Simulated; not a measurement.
A computed series for Mg2Ge: response to strain

The reference is Mg2Ge in the anti-fluorite structure (space group Fm-3m, No. 225; a = 6.2865 Å). Axes: x, y, z lie along the cube axes.

Strains are applied to the cell and any free atomic positions relax; under biaxial strain the out-of-plane vector relaxes too.

Computed with LDA, no spin-orbit coupling.

Notes on the quantities. pressure: mean of the normal stresses, compression positive; energy relative to the base: free energy F.

| case | band gap | pressure | energy relative to the base |
|---|---|---|---|
| base | 0.10 eV | 0.0 GPa | 0 meV/atom |
| biaxial strain −3.00 %, plane normal [001], relaxed out of plane | zero | ? | +17 meV/atom |
| biaxial strain −2.00 %, plane normal [001], relaxed out of plane | zero | 1.9 GPa | +7.2 meV/atom |
| biaxial strain −1.50 %, plane normal [001], relaxed out of plane | zero | 1.4 GPa | +4.0 meV/atom |
| biaxial strain −1.00 %, plane normal [001], relaxed out of plane | zero | 0.9 GPa | +1.8 meV/atom |
| biaxial strain −0.50 %, plane normal [001], relaxed out of plane | 0.07 eV | 0.45 GPa | +0.4 meV/atom |
| biaxial strain +0.50 %, plane normal [001], relaxed out of plane | 0.07 eV | -0.44 GPa | +0.4 meV/atom |
| biaxial strain +1.00 %, plane normal [001], relaxed out of plane | zero | ? | +1.7 meV/atom |
| biaxial strain +2.50 %, plane normal [001], relaxed out of plane | zero | -2.0 GPa | ? |
| biaxial strain +3.00 %, plane normal [001], relaxed out of plane | zero | -2.4 GPa | +15 meV/atom |

Question: Some entries are withheld; estimate them.

Answer: 
- biaxial strain −3.00 %, plane normal [001], relaxed out of plane, pressure: 3.0 GPa
- biaxial strain +1.00 %, plane normal [001], relaxed out of plane, pressure: -0.9 GPa
- biaxial strain +2.50 %, plane normal [001], relaxed out of plane, energy relative to the base: +10 meV/atom

Stability against distortions was not tested. The final runs are not spin-polarised. Gaps under 0.05 eV, about the width of the smearing, are given as zero. A zero or small gap of Mg2Ge can be the functional's error rather than a property of the material.
